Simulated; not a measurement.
A15 Cr₃Si was calculated with PBE (PAW).

Total energies, extrapolated to zero smearing (they compare only within this program, potentials and cutoff):

Magnetic elements are taken in their magnetic phases.

```json
[
 {"system": "A15 Cr₃Si, relaxed", "energy (eV/atom)": "-2692.6056"},
 {"system": "antiferromagnetic bcc Cr", "energy (eV/atom)": "-3377.7517"},
 {"system": "diamond-structure Si", "energy (eV/atom)": "-635.8103"}
]
```

### Question
Work out the enthalpy of formation per atom.

### Answer
ΔH_f ≈ ΔE = -2692.6056 − [3 × (-3377.7517) + 1 × (-635.8103)]/4 = -0.339 eV/atom (0 K, no vibrations). The reference value is -0.282 ± 0.01 eV/atom (measured, 298 K, copied from a table, unchecked, no zero-point or thermal correction; as tabulated in Wang et al. (2021), doi:10.1038/s41598-021-94550-5), a difference of -0.057 eV/atom.

The PAW data were made under PBE.

The program is a quantum-chemistry and plane-wave code.
